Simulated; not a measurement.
# Effect of tensor shear ε_xy = +1.77 % on AlAs

Take AlAs in the zinc blende structure (space group F-43m, No. 216; a = 5.677 Å) as the base. Axes: x, y, z lie along the cube axes.

It is then changed as follows: tensor shear ε_xy = +1.77 % (engineering shear γ = 0.0354), atoms relaxed at fixed cell.

Calculations: Kohn–Sham DFT with the r2SCAN functional, run with PAW and 500 eV plane waves, without spin-orbit coupling, earlier PAW set. Γ-centred 10×10×10 mesh, Fermi–Dirac width 0.05 eV.

| quantity | base | changed | shift |
|---|---|---|---|
| volume per atom | 22.86 Å³ | 22.86 Å³ | -0.007 Å³ |
| space group | F-43m (No. 216) | Imm2 (No. 44) | – |
| energy relative to the base (free energy F) | 0 meV/atom | +5.2 meV/atom | +5.2 meV/atom |
| pressure (mean of the normal stresses, compression positive) | 0.00 GPa | 0.02 GPa | +0.02 GPa |
| band gap | 1.81 eV | 1.58 eV | -0.23 eV |
| gap character | – | indirect, Γ → X | – |
| smallest direct gap | 2.63 eV | 2.43 eV | -0.206 eV |
| valence-band top at Γ (three highest levels, from the VBM) | 0.00, 0.00, 0.00 eV | 0.00, -0.17, -0.30 eV | – |
| largest internal atomic displacement | – | 0.014 Å | – |
| stress (xx, yy, zz, yz, xz, xy; compression positive) | – | (0.05, 0.05, -0.02, 0.00, 0.00, -2.07) GPa | – |

The cells carry an imposed strain or load. Whether these cells are dynamically stable was not tested. Labels are those of the standard path for the cell's own space group.
